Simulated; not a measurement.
```yaml
crystal:
  lattice:
    - [4.31427, 0.00000, 0.00000]
    - [0.00000, 4.31427, 0.00000]
    - [0.00000, 0.00000, 8.58954]
  atoms:
    - { symbol: La, position: [0.00000, 0.50000, 0.34988] }
    - { symbol: La, position: [0.50000, 0.00000, 0.65012] }
    - { symbol: Ti, position: [0.50000, 0.50000, 0.00000], spin: 1.0 }
    - { symbol: Ti, position: [0.00000, 0.00000, 0.00000], spin: 1.0 }
    - { symbol: Ge, position: [0.50000, 0.00000, 0.21227] }
    - { symbol: Ge, position: [0.00000, 0.50000, 0.78773] }
```
(The spins are starting values, not results.)

Level of theory: PBEsol, PAW files made with PBE (plane waves; the unnamed code).

The set-up and first iterations of an unnamed-code log for LaTiGe (P4/nmm, 6 atoms in the cell):

```
WARN dft: RAYON_NUM_THREADS=1 ignored (pool sized by the plan → 1); use --threads N
Pseudopotentials: kind: paw
Pseudopotential: La, paw, valence charge 11
Pseudopotential: Ti, paw, valence charge 12
Pseudopotential: Ge, paw, valence charge 14
Crystal: 6 atoms, lattice volume = 159.876 Å³
Basis set: ecut = 420.4159175005146 eV, 3101 PW (Γ), exchange–correlation on 60×60×120 points (8 copies of the dense FFT grid, shifted against one another)
Bands: 46, of which v1, the nominal top of the filled ones, is band 37 counted from 1 (36 counted from 0)
Symmetry: 16 space group operations
Space group: P4/nmm (ITA 129), of the structure as read, at distance tolerance 5.4e-5 Å
Magnetic group: BNS 129.411 (UNI 1071), of the structure as read, at distance tolerance 5.4e-5 Å
k-points: 20 of 108
PAW frozen core: La, regenerated for the run's functional, and the local potential with it
PAW frozen core: Ti, regenerated for the run's functional, and the local potential with it
PAW frozen core: Ge, regenerated for the run's functional, and the local potential with it
Initial density: superposition of atomic densities (chi_scale 0.1, normalization cell, long waves kept (reshape's long-wave potential 0.22 eV rms))
Starting moments: Σ|m| = 2 μB on 2 of 6 sites
Initial wavefunctions: pseudopotential atomic-orbital guess
Eigensolver: davidson
Functional: x = pbesol(κ = 0.804, μ = 0.12345679012345678), c = pbesol(β = 0.046)
SCF iter   1: F=—  HF=-25783.016423 eV  |F-HF|=—  |Δ(HF+E_count)|=         —  Δρ=4.65e-2 (↑4.65e-2 ↓2.28e-2)  dr2=3.16e1  dr2_m=3.46e-1  M=1.108 μB ∫|m|=1.173 μB  β_m=0.30  ethr=3.10e-3  ⟨swp⟩=5.0  Hψ=6376  notcnv=0
Mixer restart at iter 1: flushing history
all-band conjugate gradients solve this SCF's bands
preconditioner: auto → Kerker (q_TF=auto, 2.400 Å⁻¹)
spin=Collinear: Kerker preconditioning applied to the charge; magnetization (m = ρ↑ − ρ↓) channel mixes plain (no charge-response kernel on spin).
SCF iter   2: F=—  HF=-25781.298214 eV  |F-HF|=—  |Δ(HF+E_count)|=    1.72e0  Δρ=2.26e-2 (↑2.26e-2 ↓1.30e-2)  dr2=6.68e0  dr2_m=1.69e-1  M=0.859 μB ∫|m|=1.058 μB  β_m=0.40  ethr=3.10e-3  ⟨swp⟩=8.9  Hψ=7571  notcnv=0  defer=22
SCF iter   3: F=—  HF=-25780.377317 eV  |F-HF|=—  |Δ(HF+E_count)|=   9.21e-1  Δρ=9.70e-3 (↑7.02e-3 ↓9.70e-3)  dr2=4.13e-1  dr2_m=2.92e-2  M=0.850 μB ∫|m|=1.036 μB  β_m=0.64  ethr=3.10e-3  ⟨swp⟩=7.4  Hψ=5401  notcnv=0  defer=58
SCF iter   4: F=—  HF=-25780.815515 eV  |F-HF|=—  |Δ(HF+E_count)|=   4.38e-1  Δρ=3.47e-3 (↑3.09e-3 ↓3.47e-3)  dr2=5.78e-1  dr2_m=1.29e-3  M=0.877 μB ∫|m|=1.008 μB  β_m=0.67  ethr=5.58e-4  ⟨swp⟩=4.1  Hψ=4036  notcnv=0  defer=68
   [... lines left out ...]
```

Question: Will this run converge, and how will it end?

Answer: The run converged in 26 iterations. Convergence of the loop says nothing yet on basis, mesh or lower states. It ends on: free energy E − TS (on the zero of these files) -25780.7039 eV; Fermi level (on the code's own zero) 9.99 eV; pressure -9.89 GPa; largest force (vector length) 0.751 eV/Å; size of the cell's spin moment 0.60 μB. The log goes on:

```
   [... lines left out ...]
SCF iter  25: F=—  HF=-25780.703898 eV  |F-HF|=—  |Δ(HF+E_count)|=   3.00e-7  S|Δr|=    0.00e0  Δρ=1.54e-6 (↑1.54e-6 ↓1.06e-6)  dr2=1.33e-9  dr2_m=2.24e-9  M=0.602 μB ∫|m|=2.313 μB  β_m=0.88  ethr=2.16e-11  ⟨swp⟩=8.0  Hψ=8496  notcnv=0
SCF iter  26: F=-25780.703898 eV  HF=-25780.703898 eV  |F-HF|=2.91e-11  |Δ(HF+E_count)|=   3.02e-8  S|Δr|=    0.00e0  Δρ=4.44e-7 (↑4.44e-7 ↓1.92e-7)  dr2=3.24e-10  dr2_m=1.33e-10  M=0.603 μB ∫|m|=2.312 μB  ethr=1.80e-12  ⟨swp⟩=4.6  Hψ=5566  notcnv=0
SCF 1 converged in 26 iterations: F = -25780.703898 eV  dr2 = 3.24e-10
Stability not checked (fill_not_monotonic)
Magnetization: 0.6026 μB (37.3013 up, 36.6987 down)
Absolute magnetization: 2.3129 μB (∫|ρ↑−ρ↓|, with the PAW one-centre terms)
Spin contamination: 0.6744 ħ² per cell (⟨S²⟩ above its minimum at these occupations)
Per-site moments (μB) at R_I (Å): [(-0.15161772941916535, 1.3495487400394885), (-0.1516177294191653, 1.3495487400394885), (0.5599965471466669, 1.1650952900814537), (0.5599965471466671, 1.1650952900814537), (-0.005671100653683954, [...]
Free energy (F): -25780.703898 eV
Internal energy: -25780.705671 eV  (E = F + TS)
E sigma→0 (E₀):  -25780.704341 eV
Entropy (-TS):   0.001772 eV (0.295 meV/atom)
Fermi energy:    9.991945 eV
   [... lines left out ...]
  atom   5  Ge     0.00000000     0.00000000    -0.27004671
  atom   6  Ge    -0.00000000     0.00000000     0.27004671
--- Stress (GPa, compression-positive) ---
       -9.861656      -0.000000       0.000000
       -0.000000      -9.861656      -0.000000
        0.000000      -0.000000      -9.957114
  P = ⅓ Tr σ = -9.8935 GPa (-98.935 kbar)
  The stress holds the Pulay correction. Without it, at fixed plane waves, as pw.x and ABINIT print it: P = -9.9058 GPa
```

For comparison: a first run was changed to give this one (lattice scaled by 1.015), and from it to this one the free energy rises by 65.8 meV/atom, the pressure goes from -8.13 to -9.89 GPa, the largest force goes from 0.635 to 0.751 eV/Å and the size of the net moment stays at 0.10 μB/atom.

The starting cell comes from a database of computed structures (which also holds hypothetical and non-ambient phases and stackings), without a prior relaxation at this level. Its lattice was rescaled by a random factor within 2.5 % of one. For this run, on top of that: lattice scaled by 1.015. The magnetic order is the one reached from the typed start; others were not searched systematically. The unnamed code's pressure includes its estimate of the finite-basis (Pulay) stress.

The run was DFT, PBEsol, plane waves, PAW files made with PBE. Main settings of its input:

- basis.ecutwfc = 30.9 Ry
- kpoints.mp_grid.grid = 6 6 3
- hamiltonian.xc = pbesol
- hamiltonian.pseudopotentials = {kind: paw} (the program's default PAW files)
- magnetization.spin_polarized = true
- scf.occupations.method = methfessel_paxton
- scf.occupations.width = 0.0147 Ry

Keys are those of the unnamed code.
